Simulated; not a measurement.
ZnSe under load (space group I-4m2), PBEsol with spin-orbit coupling, rigid bands. Condition of this run: uniaxial stress zz = 1 GPa (compression positive) (the target of the relaxation). Band gap 1.09 eV, N_c = 7.46e17 cm⁻³ and N_v = 9.04e18 cm⁻³ at 300 K, conductivity masses along y (a = (0.00, 2.84, 2.76) Å; b = (2.84, 0.00, 2.76) Å; c = (2.84, 2.84, 0.00) Å) of 0.102 mₑ (electrons) and 0.660 mₑ (holes). Take k_BT = 0.02585 eV.

Task: What thermal injection velocity √(2k_BT/πm) limits a ballistic channel along the direction named?

Result: 1.68e7 cm/s for electrons and 6.62e6 cm/s for holes, a ratio of √(m_h/m_e) = 2.54, for dilute carriers.

Task: Find the intrinsic carrier density and the intrinsic Fermi level.

Result: n_i = √(N_c N_v) exp(−E_g/2k_BT) = 2.60e18 × exp(−21.08) = 1.8e9 cm⁻³. The level lies (k_BT/2) ln(N_v/N_c) = 32 meV from mid-gap (positive towards the conduction band). Each 0.1 eV added to the gap lowers n_i by a factor of 6.9.

Task: A film of it is 8 nm thick, with its normal along the direction named. Estimate the confinement energies in an infinite well.

Result: ħ²π²/(2m t²) = 0.376 eV·nm²/(m/mₑ × t²) gives 57.6 meV for electrons and 8.90 meV for holes, so the gap would widen to about 1.16 eV. Finite barriers and nonparabolic bands lower this, and with several valleys or bands the heaviest mass along the normal sets the lowest level, not this average.

Rigid bands with the computed gap, which PBEsol puts far too low for ZnSe, so the real intrinsic density is smaller by many orders of magnitude; masses take one relaxation time for all states.
